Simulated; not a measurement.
System: NbAs (I4₁md, No. 109, 4 atoms in the cell; start mp-2059). Method: HSE06 (PAW).

Numerical settings: plane-wave cutoff 460 eV, 10×10×10 k mesh, Fermi–Dirac smearing 0.01 eV, no spin polarisation, scalar-relativistic PAW data made under PBE.

Cell (relaxed with PBEsol):

Space group I4₁md (No. 109); a = b = 3.4390 Å, c = 11.5932 Å, α = β = γ = 90.00°

```
atom  site  symmetry       x       y       z
----  ----  --------  ------  ------  ------
Nb      4a      2mm.  0.0000  0.0000  0.4993
As      4a      2mm.  0.0000  0.0000  0.9177
```
(The calculation used a cell of 4 atoms; values per cell refer to that cell.)

Problem. Predict the Γ–Γ gap (highest filled to lowest empty band at Γ).

Solution. 
Γ–Γ gap: 2.66 eV

Note: the run has no spin polarisation, so it can have missed a magnetic state; cell and atoms aren't relaxed at this level (largest force component 0.03 eV/Å, pressure 1.0 GPa).

NbAs is a Weyl semimetal, so the Γ–Γ gap is not a band gap of the crystal. The k mesh shows a smallest gap of 0.02 eV, but such a mesh can miss the points where the bands cross. Spin–orbit coupling is not included.

The computed numbers hold no vibrational or temperature effects.

A start named mp-… is a Materials Project structure, which need not be a measured phase.

The program is a code for electronic structure.
